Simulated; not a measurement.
Starting structure for a constructed model of the (110) surface of bcc W, p(2x2) layer of Pb, one a cell, on the site that continues the host's stacking (bottom of the slab: a bare face, its two planes held).

```yaml
crystal:
  lattice:
    - [5.51535, 0.00000, 0.00000]
    - [-1.83845, 5.19992, 0.00000]
    - [0.00000, 0.00000, 30.50000]
  atoms:
    - { symbol: W, position: [0.25000, 0.25000, 0.26994] }
    - { symbol: W, position: [0.25000, 0.75000, 0.26994] }
    - { symbol: W, position: [0.75000, 0.25000, 0.26994] }
    - { symbol: W, position: [0.75000, 0.75000, 0.26994] }
    - { symbol: W, position: [0.50000, 0.50000, 0.34376] }
    - { symbol: W, position: [0.50000, 0.00000, 0.34376] }
    - { symbol: W, position: [0.00000, 0.50000, 0.34376] }
    - { symbol: W, position: [0.00000, 0.00000, 0.34376] }
    - { symbol: W, position: [0.75000, 0.75000, 0.41758] }
    - { symbol: W, position: [0.75000, 0.25000, 0.41758] }
    - { symbol: W, position: [0.25000, 0.75000, 0.41758] }
    - { symbol: W, position: [0.25000, 0.25000, 0.41758] }
    - { symbol: W, position: [0.00000, 0.00000, 0.49141] }
    - { symbol: W, position: [0.00000, 0.50000, 0.49141] }
    - { symbol: W, position: [0.50000, 0.00000, 0.49141] }
    - { symbol: W, position: [0.50000, 0.50000, 0.49141] }
    - { symbol: W, position: [0.25000, 0.25000, 0.56523] }
    - { symbol: W, position: [0.25000, 0.75000, 0.56523] }
    - { symbol: W, position: [0.75000, 0.25000, 0.56523] }
    - { symbol: W, position: [0.75000, 0.75000, 0.56523] }
    - { symbol: W, position: [0.50000, 0.50000, 0.63906] }
    - { symbol: W, position: [0.50000, 0.00000, 0.63906] }
    - { symbol: W, position: [0.00000, 0.50000, 0.63906] }
    - { symbol: W, position: [0.00000, 0.00000, 0.63906] }
    - { symbol: Pb, position: [0.75000, 0.75000, 0.73006] }
```

Level of theory: PBE (plane waves to 420 eV, PAW).

Set-up: 25 atoms, 14.0 Å thick at the start with caps and adatoms; mesh 7x7x1; 0.1 eV smearing; dipole correction on; 8 atoms held, the rest relaxed; held to the start's symmetry, so lower structures may exist; no spin, no spin-orbit, no U. Held atoms (counted from 1): 1, 2, 3, 4, 5, 6, 7, 8.

Problem. Which atoms move most when this structure relaxes, how far, and what energy is gained?

Solution. the energy falls by 0.50 eV. It is one candidate, not shown to be the stable structure of the face. Moves over a fifth of the largest (Å, atoms counted from 1):

```
atom     Δx     Δy     Δz
----  -----  -----  -----
Pb25   0.00   0.00  -0.46
W21   -0.04  -0.05  -0.08
W24    0.04   0.05  -0.08
```

Path of the relaxation:

```tsv
step	E − E_final (eV)	largest force component (eV/Å)
1	0.495	1.761
2	0.166	1.241
3	0.015	0.128
4	0.003	0.173
5	0.000	0.030
6	0.000	0.009
```
